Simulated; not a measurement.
**Element substitutions in TaAs**

Take TaAs (space group I4_1md, No. 109; a = 3.463 Å, c = 11.733 Å) as the base.

Each row replaces one element on all its sites; cell and atoms are relaxed.

All numbers come from an electronic-structure code, PBE, PAW, cutoff 420 eV, no spin-orbit coupling.

Before the change:

The shortest interatomic distance comes out as 2.622 Å.

Q: The aim is a shortest interatomic distance between 2.095 Å and 2.323 Å. Which of these changes reaches it?
A. As → Hg
B. Ta → Lu
C. As → N

A: C, As → N. It gives 2.225 Å; Ta → Lu gives 2.895 Å; As → Hg gives 2.932 Å. Changes not listed may reach it too

A substituted structure can be a hypothetical phase: it was relaxed in the symmetry of its start and not tested for stability. All four compounds were run without spin polarisation. TaHg changed shape or symmetry markedly on relaxing and may have left the parent's structure type.
